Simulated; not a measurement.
Start of a relaxation of (PbZrO3)1/(LaScO3)4 cubic perovskite (001) superlattice on LaScO3 (PbZrO3 and LaScO3 held in this type, which need not be the stable form; untilted, as the cell's symmetry holds it, where a distortion can lie lower):

```xyz
25
Lattice="4.0707 0.0000 0.0000 0.0000 4.0707 0.0000 0.0000 0.0000 20.5572" Properties=species:S:1:pos:R:3 pbc="T T T"
Pb     0.0000     0.0000     0.0000
O      2.0354     2.0354     0.0000
Zr     2.0354     2.0354     2.1371
O      2.0354     0.0000     2.1371
O      0.0000     2.0354     2.1371
La     0.0000     0.0000     4.2234
O      2.0354     2.0354     4.2234
Sc     2.0354     2.0354     6.2588
O      2.0354     0.0000     6.2588
O      0.0000     2.0354     6.2588
La     0.0000     0.0000     8.2941
O      2.0354     2.0354     8.2941
Sc     2.0354     2.0354    10.3295
O      2.0354     0.0000    10.3295
O      0.0000     2.0354    10.3295
La     0.0000     0.0000    12.3649
O      2.0354     2.0354    12.3649
Sc     2.0354     2.0354    14.4002
O      2.0354     0.0000    14.4002
O      0.0000     2.0354    14.4002
La     0.0000     0.0000    16.4356
O      2.0354     2.0354    16.4356
Sc     2.0354     2.0354    18.4710
O      2.0354     0.0000    18.4710
O      0.0000     2.0354    18.4710
```

Computed with PBE (plane waves to 420 eV, PAW). Scalar-relativistic, without spin–orbit coupling. Its k-point mesh 9×9×2, Fermi–Dirac width 0.05 eV.

Held fixed: cell quantities a, b, angles; free forces relaxed under 0.02 eV/Å.

Task: What does it relax into, and how much energy is released?

Result: The energy falls by 2.236 eV, and the end has space group P4mm, which the start had and the run cannot lower.

```xyz
25
Lattice="4.0707 0.0000 0.0000 0.0000 4.0707 0.0000 0.0000 0.0000 21.9669" Properties=species:S:1:pos:R:3 pbc="T T T"
Pb     0.0000     0.0000     0.3771
O      2.0354     2.0354     0.0391
Zr     2.0354     2.0354     2.3030
O      2.0354     0.0000     2.0954
O      0.0000     2.0354     2.0954
La     0.0000     0.0000     4.9104
O      2.0354     2.0354     4.3238
Sc     2.0354     2.0354     6.7398
O      2.0354     0.0000     6.2893
O      0.0000     2.0354     6.2893
La     0.0000     0.0000     9.3489
O      2.0354     2.0354     8.7106
Sc     2.0354     2.0354    11.1619
O      2.0354     0.0000    10.7203
O      0.0000     2.0354    10.7203
La     0.0000     0.0000    13.7695
O      2.0354     2.0354    13.1322
Sc     2.0354     2.0354    15.5836
O      2.0354     0.0000    15.1416
O      0.0000     2.0354    15.1416
La     0.0000     0.0000    18.1800
O      2.0354     2.0354    17.5529
Sc     2.0354     2.0354    19.9998
O      2.0354     0.0000    19.5408
O      0.0000     2.0354    19.5408
```
